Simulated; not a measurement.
Start of a relaxation of cubic KTaO3 (0 0 1) on zinc-blende InP (0 0 1) (film strained to the substrate, started from cuts of the bulks and a machine-learned relaxation; slabs In5P6 and K3O7Ta2, which can lie off the formulas), prepared with a machine-learned potential:

```
CELL_PARAMETERS angstrom
      4.21436     0.00000     0.01757
      0.00000     4.21436     0.02792
      0.81694    -0.52050    27.52379
ATOMIC_POSITIONS crystal
  In 0.97304 0.03339 0.21314
  In 0.46451 0.52019 0.10603
  In 0.92162 0.05957 0.43083
  In 0.44709 0.55060 0.32158
  In 0.39898 0.54492 0.54124
  P  0.97336 0.52901 0.16281
  P  0.61780 0.01652 0.06009
  P  0.93497 0.55450 0.37600
  P  0.45919 0.04521 0.26794
  P  0.87515 0.47801 0.59670
  P  0.40971 0.04144 0.48462
  K  0.31807 0.97736 0.66293
  O  0.83132 0.51062 0.65462
  K  0.25941 0.96275 0.81138
  Ta 0.77805 0.46284 0.73412
  O  0.32629 0.49038 0.72762
  O  0.81036 0.01023 0.72776
  O  0.79546 0.50191 0.80077
  K  0.18646 0.96867 0.96064
  Ta 0.72912 0.45915 0.88265
  O  0.27459 0.48356 0.87660
  O  0.75895 0.00219 0.87658
  O  0.75240 0.50111 0.94809
```

Level of theory: PBE (plane waves to 420 eV, PAW). Scalar-relativistic, without spin–orbit coupling; the runs are not spin-polarised. Its k-point mesh 6×6×1, Fermi–Dirac width 0.05 eV.

Held fixed: cell quantities a, b, gamma; free forces relaxed under 0.04 eV/Å.

Question: What does it relax into, and how much energy is released?

Answer: The energy falls by 0.320 eV, and the end has space group P1.

```
CELL_PARAMETERS angstrom
      4.21386    -0.00031     0.06719
      0.00002     4.21437     0.02557
      1.13832    -0.54008    28.16528
ATOMIC_POSITIONS crystal
  In 0.00701 0.03057 0.22333
  In 0.54818 0.51966 0.11665
  In 0.92529 0.04889 0.43516
  In 0.46619 0.54074 0.32932
  In 0.38036 0.56887 0.54264
  P  0.02694 0.52623 0.17149
  P  0.56095 0.01556 0.06545
  P  0.94586 0.54490 0.38269
  P  0.48662 0.03625 0.27700
  P  0.86116 0.41868 0.59432
  P  0.40486 0.06122 0.48876
  K  0.32512 0.97365 0.65992
  O  0.84527 0.51580 0.64923
  K  0.25001 0.97853 0.80574
  Ta 0.77384 0.46612 0.73036
  O  0.32413 0.49576 0.72303
  O  0.80851 0.01404 0.72265
  O  0.77785 0.50041 0.79465
  K  0.17540 0.97672 0.95266
  Ta 0.70410 0.46616 0.87765
  O  0.25102 0.49496 0.87033
  O  0.73651 0.00950 0.87025
  O  0.71068 0.50087 0.94143
```
